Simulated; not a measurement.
SiC (F-43m) under hydrostatic pressure (compression positive): band gap by PBE with spin-orbit coupling, rigid bands (plane waves, PAW). The unloaded cell, whose axes the loads refer to:

```xyz
2
Lattice="0.0000 2.1784 2.1784 2.1784 0.0000 2.1784 2.1784 2.1784 0.0000" Properties=species:S:1:pos:R:3 pbc="T T T"
Si     0.0000     0.0000     0.0000
C      1.0892     1.0892     1.0892
```

```tsv
hydrostatic pressure (compression positive) (GPa)	volume per atom (Å³)	band gap (eV)
-15	11.19	?
-10	10.86	1.40
-5	10.58	1.38
0	10.34	1.36
5	10.12	1.34
10	9.92	1.32
20	9.56	1.28
```

Fit a straight line to band gap against the load over the rows given, and predict the row at -15 GPa.

The means are x̄ = 3.333 GPa and ȳ = 1.3467; Σ(x − x̄)(y − ȳ) = -2.333 and Σ(x − x̄)² = 583.3, so the slope is -4.00 meV per GPa, and the rows given lie on the line to within their rounding to 0.01 eV. At -15 GPa the line gives 1.42 eV; the calculation also gives 1.42 eV, the same to within the rounding.

With all rows, what volume deformation potential dE_g/d ln V follows?

A line through E_g against ln V has the slope 0.89 eV, so the gap narrows under compression.

 Stresses and pressures are the targets of the relaxation. Gaps are resolved to about 0.01 eV. The structure type is held at every load. Geometry: cell and atoms relaxed with PBEsol.
